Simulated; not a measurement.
Ta2O5: element substitutions

The reference is Ta₂O₅ (space group Pmmm, No. 47; a = 3.670 Å, b = 3.859 Å, c = 6.433 Å; a cell from a computed database, its experimental status unchecked).

Each row replaces one element on all its sites; cell and atoms are relaxed.

The values are results of PBEsol, PAW, 420 eV (no spin-orbit coupling), not measurements.

```json
[
 {"change": "base", "density": "8.05 g/cm³", "shortest interatomic distance": "183.5 pm"},
 {"change": "Ta → V", "density": "3.99 g/cm³", "shortest interatomic distance": "170.9 pm"},
 {"change": "Ta → Al", "density": "2.93 g/cm³", "shortest interatomic distance": "171.1 pm"},
 {"change": "O → S", "density": "5.34 g/cm³", "shortest interatomic distance": "223.0 pm"}
]
```

Other magnetic orders, which the real material may have, were not ruled out. Whether these cells are dynamically stable was not tested. As relaxed here, Al2O5 and Ta2S5 are hypothetical phases, not in the database extracts checked. V2O5 is also hypothetical in this form: it keeps the Pmmm structure of the Ta2O5 cell, not the layered structure of real V2O5. Starting moments died away, wholly or in part, for Ta → V; another magnetic solution may exist. No Hubbard U is applied, and correlation can decide whether such a compound is a metal. Spin-polarised in the final run: V2O5 and Al2O5; the other runs are not. Ta2S5 has a high density of states at the Fermi level and may be magnetic at this level.
